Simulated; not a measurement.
Start of a relaxation of (CdS)15/(CdSe)5 zinc blende (110) superlattice on CdSe (CdS and CdSe held in this type, which need not be the stable form):

```
CELL_PARAMETERS angstrom
      4.38166     0.00000     0.00000
      0.00000     6.19481     0.00000
      0.00000     0.00000    41.38765
ATOMIC_POSITIONS crystal
  Cd 0.00000 0.00000 0.00000
  S  0.50000 0.25000 0.00000
  Cd 0.50000 0.50000 0.04902
  S  0.00000 0.75000 0.04902
  Cd 0.00000 0.00000 0.09804
  S  0.50000 0.25000 0.09804
  Cd 0.50000 0.50000 0.14707
  S  0.00000 0.75000 0.14707
  Cd 0.00000 0.00000 0.19609
  S  0.50000 0.25000 0.19609
  Cd 0.50000 0.50000 0.24511
  S  0.00000 0.75000 0.24511
  Cd 0.00000 0.00000 0.29413
  S  0.50000 0.25000 0.29413
  Cd 0.50000 0.50000 0.34315
  S  0.00000 0.75000 0.34315
  Cd 0.00000 0.00000 0.39217
  S  0.50000 0.25000 0.39217
  Cd 0.50000 0.50000 0.44120
  S  0.00000 0.75000 0.44120
  Cd 0.00000 0.00000 0.49022
  S  0.50000 0.25000 0.49022
  Cd 0.50000 0.50000 0.53924
  S  0.00000 0.75000 0.53924
  Cd 0.00000 0.00000 0.58826
  S  0.50000 0.25000 0.58826
  Cd 0.50000 0.50000 0.63728
  S  0.00000 0.75000 0.63728
  Cd 0.00000 0.00000 0.68631
  S  0.50000 0.25000 0.68631
  Cd 0.50000 0.50000 0.73728
  Se 0.00000 0.75000 0.73728
  Cd 0.00000 0.00000 0.79022
  Se 0.50000 0.25000 0.79022
  Cd 0.50000 0.50000 0.84315
  Se 0.00000 0.75000 0.84315
  Cd 0.00000 0.00000 0.89609
  Se 0.50000 0.25000 0.89609
  Cd 0.50000 0.50000 0.94902
  Se 0.00000 0.75000 0.94902
```

These are PBE (plane waves to 420 eV, PAW) values and carry that method's errors. Scalar-relativistic, without spin–orbit coupling. Its k-point mesh 6×4×1, Fermi–Dirac width 0.01 eV.

Held fixed: cell quantities a, b, angles; free forces relaxed under 0.02 eV/Å.

### Question
What does it relax into, and how much energy is released?

### Answer
The energy falls by 0.209 eV, and the end has space group Pmm2, which the start had and the run cannot lower.

```
CELL_PARAMETERS angstrom
      4.38166     0.00000     0.00000
      0.00000     6.19481     0.00000
      0.00000     0.00000    41.19751
ATOMIC_POSITIONS crystal
  Cd 0.00000 0.01203 0.00095
  S  0.50000 0.24468 0.00058
  Cd 0.50000 0.51087 0.04922
  S  0.00000 0.74599 0.04953
  Cd 0.00000 0.00986 0.09845
  S  0.50000 0.24617 0.09821
  Cd 0.50000 0.50899 0.14725
  S  0.00000 0.74547 0.14732
  Cd 0.00000 0.00878 0.19629
  S  0.50000 0.24522 0.19622
  Cd 0.50000 0.50851 0.24522
  S  0.00000 0.74494 0.24523
  Cd 0.00000 0.00841 0.29420
  S  0.50000 0.24484 0.29418
  Cd 0.50000 0.50834 0.34315
  S  0.00000 0.74476 0.34315
  Cd 0.00000 0.00841 0.39211
  S  0.50000 0.24484 0.39213
  Cd 0.50000 0.50851 0.44109
  S  0.00000 0.74494 0.44108
  Cd 0.00000 0.00878 0.49002
  S  0.50000 0.24522 0.49008
  Cd 0.50000 0.50899 0.53906
  S  0.00000 0.74547 0.53899
  Cd 0.00000 0.00986 0.58785
  S  0.50000 0.24617 0.58810
  Cd 0.50000 0.51087 0.63709
  S  0.00000 0.74599 0.63678
  Cd 0.00000 0.01203 0.68536
  S  0.50000 0.24468 0.68573
  Cd 0.50000 0.49110 0.73628
  Se 0.00000 0.74415 0.73681
  Cd 0.00000 0.99251 0.79010
  Se 0.50000 0.24346 0.78985
  Cd 0.50000 0.49250 0.84315
  Se 0.00000 0.74245 0.84315
  Cd 0.00000 0.99251 0.89621
  Se 0.50000 0.24346 0.89645
  Cd 0.50000 0.49110 0.95002
  Se 0.00000 0.74415 0.94950
```
